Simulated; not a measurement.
# What biaxial strain −0.42 %, plane normal [111], relaxed out of plane does to CaSe

Start from CaSe in the rock salt structure (space group Fm-3m, No. 225; a = 5.869 Å). Axes: x, y, z lie along the cube axes.

One thing is altered: compressive biaxial strain of 0.42 % in the plane normal to [111], as in epitaxy on a mismatched substrate; the out-of-plane cell vector and the atoms relax.

The values are results of plane-wave PAW DFT at the PBEsol level (unnamed code 420 eV), without spin-orbit coupling, not measurements. Settings: 10×10×10 k-points, 0.05 eV Fermi–Dirac smearing.

```json
[
 {"quantity": "volume per atom", "base": "25.26 Å³", "changed": "25.13 Å³", "shift": "-0.13 Å³"},
 {"quantity": "space group", "base": "Fm-3m (No. 225)", "changed": "R-3m (No. 166)", "shift": "–"},
 {"quantity": "shortest interatomic distance", "base": "2.934 Å", "changed": "2.929 Å", "shift": "-0.005 Å"},
 {"quantity": "energy relative to the base (free energy F)", "base": "0 meV/atom", "changed": "+0.3 meV/atom", "shift": "+0.3 meV/atom"},
 {"quantity": "pressure (mean of the normal stresses, compression positive)", "base": "0.00 GPa", "changed": "0.27 GPa", "shift": "+0.276 GPa"},
 {"quantity": "band gap", "base": "1.88 eV", "changed": "1.85 eV", "shift": "-0.03 eV"},
 {"quantity": "gap character", "base": "–", "changed": "indirect, Γ → F", "shift": "–"},
 {"quantity": "electron mass", "base": "1.4 mₑ along k, 0.27 mₑ across (at X)", "changed": "1.4 mₑ along k, 0.27 mₑ across (at X)", "shift": "–"},
 {"quantity": "valence-band top at Γ (three highest levels, from the VBM)", "base": "0.00, 0.00, 0.00 eV", "changed": "0.00, 0.00, -0.04 eV", "shift": "–"},
 {"quantity": "valley order (the lowest conduction-band minima on the path, energy above the VBM, named in the base's zone)", "base": "X along ⟨100⟩ 1.88 eV; Γ 3.31 eV", "changed": "X along [010] 1.85 eV; Γ 3.32 eV", "shift": "–"},
 {"quantity": "out-of-plane strain", "base": "–", "changed": "+0.32 %", "shift": "–"},
 {"quantity": "mean in-plane stress (compression positive)", "base": "–", "changed": "+0.4 GPa", "shift": "–"}
]
```

Cost of the whole job for the changed cell (relaxation, final SCF and bands): about 25 core-seconds (a rough figure).

Masses are band curvatures over ±0.01 Å⁻¹ around the edge. Along k means along the line from Γ to the band edge. No phonon test of stability was made. Labels are those of the standard path for the cell's own space group.
